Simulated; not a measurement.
# Thickness series in hypothetical diamond Cr

Start from Cr in the diamond structure (space group Fd-3m, No. 227; a = 5.095 Å; non-magnetic; a hypothetical phase, not in the database extracts checked). Axes: x, y, z lie along the cube axes.

Free-standing slabs (2 atom(s) a layer) normal to [110] with 15 Å of vacuum; in-plane cell held at bulk, atoms relaxed from their diamond positions within the slab's symmetry. All slabs are held non-magnetic.

Computed with PBE (PAW; 420 eV plane waves; no SOC).

Notes on the quantities. layer's space group: with vacuum.

```json
[
 {"variant": "base", "shortest interatomic distance": "2.206 Å", "thickness between the outermost nuclei": "–", "layer's space group": "–"},
 {"variant": "1 layer", "shortest interatomic distance": "2.189 Å", "thickness between the outermost nuclei": "–", "layer's space group": "Pmma (No. 51)"},
 {"variant": "2 layers", "shortest interatomic distance": "(withheld)", "thickness between the outermost nuclei": "1.63 Å", "layer's space group": "Pmna (No. 53)"},
 {"variant": "3 layers", "shortest interatomic distance": "2.279 Å", "thickness between the outermost nuclei": "2.39 Å", "layer's space group": "Pmma (No. 51)"},
 {"variant": "4 layers", "shortest interatomic distance": "(withheld)", "thickness between the outermost nuclei": "5.85 Å", "layer's space group": "Pmna (No. 53)"},
 {"variant": "5 layers", "shortest interatomic distance": "(withheld)", "thickness between the outermost nuclei": "7.11 Å", "layer's space group": "Pmma (No. 51)"},
 {"variant": "6 layers", "shortest interatomic distance": "(withheld)", "thickness between the outermost nuclei": "7.63 Å", "layer's space group": "Pmna (No. 53)"},
 {"variant": "7 layers", "shortest interatomic distance": "1.655 Å", "thickness between the outermost nuclei": "10.69 Å", "layer's space group": "Pmma (No. 51)"}
]
```

Problem. Complete the table.

Solution. 
- 2 layers, shortest interatomic distance: 2.113 Å
- 4 layers, shortest interatomic distance: 1.652 Å
- 5 layers, shortest interatomic distance: 1.733 Å
- 6 layers, shortest interatomic distance: 1.706 Å

Stability against distortions was not tested. Starting moments died away, wholly or in part, for the base; another magnetic solution may exist. The final runs are not spin-polarised, and no moments were tried on the slabs: thin Cr slabs are likely to be magnetic, which would change these distances. The short distances from 4 layers on are Cr–Cr pairs formed in the non-magnetic state, so these slabs no longer have the diamond structure. Cr has a high density of states at the Fermi level and may be magnetic at this level.
